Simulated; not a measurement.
Consider PtS2 in the CdI2 type structure (space group P-3m1, No. 164; a = 3.5836 Å, c = 4.6568 Å; layered, stacked along the Cartesian z axis). Axes: x lies along a and z along c of the hexagonal cell.

The values are results of an electronic-structure code, PBE-D3(BJ), PAW, cutoff 420 eV, without spin-orbit coupling, not measurements.

For the base:

The pressure is 0.0 GPa.

The change: uniaxial strain ε_zz = −0.50 %, all other strain components held at zero, atoms relaxed at fixed cell.

Predict the new pressure and energy relative to the base.

The pressure (mean of the normal stresses, compression positive) goes from zero to 0.2 GPa; the energy stays essentially unchanged.

Stability against distortions was not tested. All final runs are without spin polarisation.
